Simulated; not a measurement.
S on the 1x1 (111) surface of fcc Au (the real clean face reconstructs), one in a 1x1 cell, energies for each (7.5 Å²). Energies are against ⅛ S8(g), without zero-point or thermal terms; each row is named by its start.

Level of theory: PBE (plane waves to 420 eV, PAW).

Which site is lowest in energy at this full monolayer?
A. bridge Au-Au (span 2.9 Å)
B. hollow Au-Au-Au over Au at depth 2.4 Å
C. hollow Au-Au-Au over Au at depth 4.8 Å
D. top Au

D, top Au. Adsorption energies: top Au 0.62 eV; bridge Au-Au (span 2.9 Å) 0.82 eV; hollow Au-Au-Au over Au at depth 2.4 Å 0.85 eV; hollow Au-Au-Au over Au at depth 4.8 Å 0.86 eV. All are positive: in so crowded a layer, S is less stable than in S8(g) on every site. The order holds for this coverage only; at low coverage S prefers hollows on Au(111).
